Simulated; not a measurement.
Faces of orthorhombic SnSe in 1x1 cells, as slabs relaxed from ideal cuts; for each face the lowest of the symmetric, stoichiometric cuts and spin starts that were computed. Real faces may reconstruct in larger cells. On (101) and (110) the thin slabs don't just relax: at least their outer layers lose the off-centre distortion of bulk SnSe and take a more symmetric arrangement, so their relaxed energies and ionisation potentials include this change of structure. On (010) too, the outermost layer loses most of this distortion. No spin-orbit coupling, no Hubbard U.

These are PBE with D3(BJ) dispersion (plane waves to 420 eV, PAW) values and carry that method's errors.

| face | cell area (Å²) | outermost plane spacing of the ideal cut (Å) | γ unrelaxed (J/m²) | γ relaxed (J/m²) | ionisation potential, top face (eV) |
|---|---|---|---|---|---|
| (010) | 50.40 | 2.09 | 0.67 | 0.55 | [?] |
| (011) (4 Se–Sn bonds formed; Se ended outermost) | 69.59 | 0.22 | 0.56 | 0.42 | 4.07 |
| (100) | 18.27 | 0.28 | 0.31 | [?] | – |
| (101) (12 Se–Sn bonds formed) | 51.34 | 0.18 | 0.84 | 0.45 | 5.19 |
| (110) (Se ended outermost) | 53.61 | 0.10 | 0.76 | 0.50 | [?] |
| (111) (2 Se–Sn bonds formed; Se ended outermost) | 71.95 | 0.28 | 0.55 | [?] | 4.45 |

Task: Complete the blanks.

Result: 
- (010), ionisation potential, top face (eV): 4.67
- (100), γ relaxed (J/m²): 0.31
- (110) (Se ended outermost), ionisation potential, top face (eV): 4.55
- (111) (2 Se–Sn bonds formed; Se ended outermost), γ relaxed (J/m²): 0.43
